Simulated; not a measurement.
## InP: response to strain and stress

The reference is InP in a hypothetical hexagonal structure (space group P6_422, 6 atoms a cell), not its usual zinc-blende phase. Axes: x lies along a and z along c of the hexagonal cell.

Atoms relax in every strained cell; under biaxial strain the out-of-plane vector relaxes, under stress the whole cell.

Method: PBE, scalar-relativistic without spin-orbit coupling.

Notes on the quantities. band gap:  (uncertain: the edges found look like a band crossing or inverted bands).

| case | band gap | pressure | shortest interatomic distance |
|---|---|---|---|
| base | zero | 0.0 GPa | 2.612 Å |
| biaxial strain +1.02 %, plane normal [001] | under 0.05 eV | -0.7 GPa | 2.621 Å |
| uniaxial strain ε_xx = −1.26 % | zero | 0.8 GPa | 2.596 Å |
| uniaxial strain ε_xx = −1.24 % | zero | 0.8 GPa | 2.597 Å |

The base was relaxed from a start of lower symmetry (P3_121), but its phonons and its stability against other phases are untested. The base is a generated model structure; InP need not exist in this form. A zero or small gap at this level can be the functional's error rather than a property of the material.
